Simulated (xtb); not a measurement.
xtb 6.7.1, GFN2-xTB: aniline triplet (Nc1ccccc1), charge 0, multiplicity 3, 14 atoms. The geometry is a generated start, not checked to be a minimum at this level.

| Quantity | Value |
|---|---|
| run flags | --grad |
| method | GFN2-xTB |
| --acc | 1 (default) |
| --etemp (K) | 300 (default) |
| basis functions | 35 |
| valence electrons | 36 |

```xyz
14

N      2.2490    -0.3557     0.3047
C      0.8976    -0.1357     0.1102
C      0.2990     1.0453     0.5473
C     -1.0644     1.2289     0.4173
C     -1.8556     0.2439    -0.1491
C     -1.2680    -0.9329    -0.5852
C      0.0938    -1.1234    -0.4599
H      2.6754    -1.0474    -0.2930
H      2.8137     0.4687     0.4392
H      0.9141     1.8164     0.9906
H     -1.5090     2.1523     0.7599
H     -2.9200     0.3908    -0.2510
H     -1.8751    -1.7085    -1.0295
H      0.5495    -2.0427    -0.8014
```

Charge 0 and multiplicity 3 are set for this test and not shown to be the ground state. GFN-xTB has no spin term: --uhf 2 sets the occupations alone.

One run each on 1 thread. Values of broydamp tried: 0.02, 0.05, 0.1, 0.2, 0.4 (default), 0.6, 0.8, 1.

Q: Which value of broydamp needs the fewest SCC iterations, and what happens away from it?

A: Fewest SCC iterations, within one of each other: 0.2 with 15, 0.4 (default) with 16. The count rises to 29 at 0.02. All converge to one solution.

```csv
broydamp,SCC iterations,end
0.02,29,same solution
0.05,25,same solution
0.1,23,same solution
0.2,15,same solution
0.4 (default),16,same solution
0.6,17,same solution
0.8,20,same solution
1,23,same solution
```
